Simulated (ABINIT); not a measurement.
## Refining one setting for B2O3 (Cmc2_1, 10 atoms in the cell)

```xyz
10
Lattice="3.9087 -2.3092 0.0000 3.9087 2.3092 0.0000 0.0000 0.0000 4.1334" Properties=species:S:1:pos:R:3 pbc="T T T"
B      1.2899    -0.7364     1.7865
B      6.5275     0.7364     3.8532
B      6.5275    -0.7364     1.7865
B      1.2899     0.7364     3.8532
O      3.9087     1.1772     2.0659
O      3.9087    -1.1772     4.1326
O      6.1821     0.6018     2.4040
O      1.6352    -0.6018     0.3372
O      1.6352     0.6018     2.4040
O      6.1821    -0.6018     0.3372
```

Method: LDA (PW92), PAW (JTH v2.0 LDA PAW) (plane waves; ABINIT 10.0.3).

The starting cell comes from a database of computed structures (which also holds hypothetical and non-ambient phases and stackings), without a prior relaxation at this level. In the base run, with a pressure of about -7 GPa the cell is away from its equilibrium volume at this level.

Held fixed: pseudos = [B.LDA_PW-JTH.xml, O.LDA_PW-JTH.xml]; ecut = 24 Ha; pawecutdg = 48 Ha; pawxcdev = 0; occopt = 1; nshiftk = 1; shiftk = 0 0 0; potentials = JTH v2.0 LDA PAW; nband = 27; kptopt = 1; nstep = 60; tolvrs = 1e-11.

ΔF is the free energy per atom less that of the last row (7 7 7).

The series runs over ngkpt = 1 1 1; 2 2 2; 3 3 3; 4 4 4; 5 5 5; 7 7 7.

Q: From which setting on does the pressure stay within 0.5 GPa of the last one?

A: From ngkpt = 2 2 2 on; the one before it is off by 0.59 GPa. The value it settles on is -6.7 GPa at this level of theory and with the other settings as held.

| ngkpt | ΔF (meV/atom) | pressure (GPa) | largest force (eV/Å) | gap on the mesh (eV) | k-points | plane waves |
|---|---|---|---|---|---|---|
| 1 1 1 | 171.6 | -6.09 | 1.701 | – | 1 | 1433 |
| 2 2 2 | 1.94 | -6.74 | 0.197 | 8.424 | 6 | 1437 |
| 3 3 3 | 0.07 | -6.68 | 0.199 | 8.417 | 8 | 2846 |
| 4 4 4 | -0.01 | -6.68 | 0.199 | 8.425 | 21 | 2846 |
| 5 5 5 | 0.01 | -6.68 | 0.199 | 8.392 | 27 | 2850 |
| 7 7 7 | 0.00 | -6.68 | 0.199 | 8.375 | 64 | 2849 |

The plane waves are counted as stored: on the meshes 1 1 1 and 2 2 2 every k-point is its own time-reversed partner, so that only half of the coefficients are kept. The basis itself is set by the cutoff and doesn't double with the finer meshes.

The gap is read on the k-point mesh of the run and can differ from the gap over the whole zone at this level.
